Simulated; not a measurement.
## By hand: formation energy of Sr3LaTi3AlO12 (P4mm) from the elements

This concerns the formation energy of Sr3LaTi3AlO12 (P4mm) from the elements. Reaction: La (P6₃/mmc) + Al (fcc) + 3 Ti (hcp) + 3 Sr (fcc) + 6 O2 (gas) → Sr3LaTi3AlO12 (P4mm). Negative: the products are lower in energy. The value is per atom of the solid.

Sr3LaTi3AlO12 (P4mm), 20 atoms in the cell; this is a structure built by hand that this text hasn't matched to a measured one; spin state with PBE: run without spin. Conventional cell: a = b = 3.9080 Å, c = 15.6826 Å, α = β = γ = 90.00°.

The program with PAW potentials; structures come from PBE relaxations, nuclei static, no net charge. The program runs with its default PAW set. Other levels take these structures. The lattices are those relaxed with PBE, so at other levels the solids can be strained, which adds to the spread. Larger cells are relaxed from a start prepared with the learned potential CHGNet, on a coarser mesh till forces fall under 0.03 eV/Å, which some starts already meet. A dispersion term (D3(BJ), or D4 for r2SCAN) was computed beside these levels and is taken off wherever the name lacks it. Spin-orbit coupling is left out.

Total energies of the cells in eV, at zero smearing width. They compare only within one column; the weights balance every element.

```json
[
 {"cell": "Sr3LaTi3AlO12 (P4mm)", "atoms": "20", "weight": "+4", "PBE": "-31762.17675", "PBEsol": "-31349.08550"},
 {"cell": "La (P6₃/mmc)", "atoms": "4", "weight": "−1", "PBE": "-25000.38286", "PBEsol": "-24645.00903"},
 {"cell": "Al (fcc)", "atoms": "1", "weight": "−4", "PBE": "-537.50370", "PBEsol": "-524.54786"},
 {"cell": "Ti (hcp)", "atoms": "2", "weight": "−6", "PBE": "-4999.33129", "PBEsol": "-4947.77045"},
 {"cell": "Sr (fcc)", "atoms": "1", "weight": "−12", "PBE": "-3544.22153", "PBEsol": "-3492.20710"},
 {"cell": "O2 (gas)", "atoms": "2", "weight": "−24", "PBE": "-1129.93688", "PBEsol": "-1116.56354"}
]
```

PBE: 4 × (-31762.17675) − (-25000.38286) − 4 × (-537.50370) − 6 × (-4999.33129) − 12 × (-3544.22153) − 24 × (-1129.93688) = -253.178 eV; dividing by 80 atoms gives -3.16 eV/atom.

PBEsol: 4 × (-31349.08550) − (-24645.00903) − 4 × (-524.54786) − 6 × (-4947.77045) − 12 × (-3492.20710) − 24 × (-1116.56354) = -262.509 eV; dividing by 80 atoms gives -3.28 eV/atom.

What follows from the PBE value: A formula unit of Sr3LaTi3AlO12 has 20 atoms, so it forms with -3.1647 × 20 = -63.294 eV, or -6106.9 kJ/mol at 96.485 kJ/mol per eV.
